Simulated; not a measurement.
The parent structure is MoS$_{2}$ in the 3R-MoS2 type structure (space group R3m, No. 160; a = 3.1531 Å, c = 17.9913 Å (hexagonal axes); layered, stacked along the Cartesian z axis).

Perturbation: the layers are restacked (one layer a cell, next layer shifted by (a₁+a₂)/3, start R3m; shifts [u, v] are in units of the layer's in-plane vectors (at 120° in hexagonal layers), while a₁, a₂ are such vectors taken at 60°) and relaxed.

Levels (PAW): PBE-D3(BJ) (420 eV, no spin-orbit coupling); r2SCAN (500 eV, without spin-orbit coupling); HSE06 (420 eV, spin-orbit coupling left out); PBE+SOC (420 eV, with spin-orbit coupling); HSE06+SOC (420 eV, noncollinear with spin-orbit coupling).

One geometry, relaxed with PBE-D3(BJ), under each level:

Notes on the quantities. electron mass: principal values; hole mass: principal values.

```json
[
 {"level": "PBE-D3(BJ)", "band gap": "0.77 eV", "electron mass": "–", "hole mass": "–"},
 {"level": "r2SCAN", "band gap": "0.87 eV", "electron mass": "0.48, 0.62, 0.78 mₑ (off the special points)", "hole mass": "0.58, 0.58, 0.92 mₑ (at T)"},
 {"level": "HSE06", "band gap": "___", "electron mass": "–", "hole mass": "–"},
 {"level": "PBE+SOC", "band gap": "0.74 eV", "electron mass": "0.50, 0.59, 0.76 mₑ (off the special points)", "hole mass": "0.59, 0.59, 1.0 mₑ (at T)"},
 {"level": "HSE06+SOC", "band gap": "___", "electron mass": "–", "hole mass": "–"}
]
```

Give the withheld HSE06 and HSE06+SOC results.


- HSE06, band gap: 1.30 eV
- HSE06+SOC, band gap: 1.26 eV

Single points use the geometry relaxed with PBE-D3(BJ). HSE06 was sampled on its mesh, a few special points and the semilocal edge points, so its gap is an upper bound. Differences between runs with and without spin-orbit coupling are approximate. Masses are band curvatures over ±0.01 Å⁻¹ around the edge. Relaxations started from symmetric cells, and stability against distortions was not tested. No dispersion term is included in some or all runs, though the crystal is layered or molecular.
